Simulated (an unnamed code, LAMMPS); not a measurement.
## Σ65 (740) [001] symmetric tilt, annealed from start 1, in Si (diamond structure)

Cell 44.10 × 16.41 × 26.11 Å, Si924, 924 atoms. Prepared with modified Tersoff potential of Kumagai et al. (Si.tersoff.mod) (LAMMPS): 40 ps at 1250 K, cooling over 40 ps and minimisation with the cell free along the normal, at the potential's lattice parameter; then scaled to the PBE one. 

That structure was relaxed on with PBE, support functions at accuracy medium on the grid of 420 eV in the unnamed code. Basis: localised support functions (accuracy medium) on a full density matrix. k-points: zone centre alone; occupations: Fermi-Dirac, 0.020 eV; spin polarisation not allowed. Scalar-relativistic, no spin-orbit coupling.

Geometry partly relaxed: the largest remaining force component is 1.164 eV/Å.

Problem. What does DFT change in the classical structure?

Solution. The energy falls by 11.6 meV an atom over 14 steps; atoms move by 0.130 Å root mean square, 1.66 Å at most.
| quantity | classical minimum | after DFT steps |
|---|---|---|
| 3-fold atoms (%) | 0.1 | 0.8 |
| 4-fold atoms (%) | 94.2 | 96.3 |
| 5-fold atoms (%) | 5.5 | 2.9 |
| 6-fold atoms (%) | 0.2 | 0.0 |
| spread of bond angles (°) | 9.8 | 8.8 |
| energy over the crystal(s), each by its own level (eV/atom) | 0.101 | 0.092 |
